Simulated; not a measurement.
For CsCl-type PdIn, rVV10 (plane waves, PAW) gives:

- lattice constant a: 3.331 Å
- bulk modulus B0: 103 GPa
- formation enthalpy: -0.449 eV/atom

Problem. What does Hartree–Fock (plane waves, PAW) give for the same quantities?

Solution. 
- lattice constant a: 3.350 Å (increases by 0.6 %)
- bulk modulus: 100 GPa (shrinks by 2.9 %)
- formation enthalpy: -0.949 eV/atom (moves by -0.500 eV/atom)

Changes are worked out from the printed values.

Unless a cell is named, each level is at its own relaxed cell (rVV10 18.47, Hartree–Fock 18.79 Å³/atom).

Levels without +SOC leave out spin–orbit coupling, which shifts energies and cells of such heavy elements.

The crystal itself was run without spin with rVV10, Hartree–Fock; a magnetic state was not tried in these runs.

Caveats: the Hartree–Fock formation enthalpy is taken against fcc Pd that this level barely binds (29.0 Å³/atom, about twice the measured volume, with a bulk modulus near 4 GPa), so its change reflects the poor description of the element as well as the compound. The program's density-functional and Hartree–Fock values are scalar-relativistic unless marked +SOC, with PAW data made under PBE.
